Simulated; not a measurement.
H interstitial started at a bond centre in diamond (the name describes the start): one set of geometries, relaxed with PBE, evaluated (PAW, plane waves to 420 eV, 500 eV under r2SCAN) with PBE, r2SCAN.

Details: 216-site cell; 2×2×2 shifted k-points; start: bond centre of C and C, 1.55 Å; charged states image-corrected; energies good to tenths of an eV.

```json
[
 {"quantity": "host gap (eV)", "PBE": "4.13", "r2SCAN": "[?]"},
 {"quantity": "ε(+1/0) above the VBM (eV)", "PBE": "0.98", "r2SCAN": "[?]"},
 {"quantity": "ε(0/−1) above the VBM (eV)", "PBE": "3.11", "r2SCAN": "[?]"},
 {"quantity": "neutral formation energy against H2 molecule in a box (eV)", "PBE": "4.86", "r2SCAN": "[?]"},
 {"quantity": "largest moment on one atom at charge 0 (μB)", "PBE": "0.12", "r2SCAN": "[?]"}
]
```

Problem. Given the lower rungs, what does r2SCAN give?

Solution. 
- host gap (eV), r2SCAN: 4.34
- ε(+1/0) above the VBM (eV), r2SCAN: 0.94
- ε(0/−1) above the VBM (eV), r2SCAN: 3.35
- neutral formation energy against H2 molecule in a box (eV), r2SCAN: 4.81
- largest moment on one atom at charge 0 (μB), r2SCAN: 0.14

The program is a quantum-chemistry and plane-wave code.
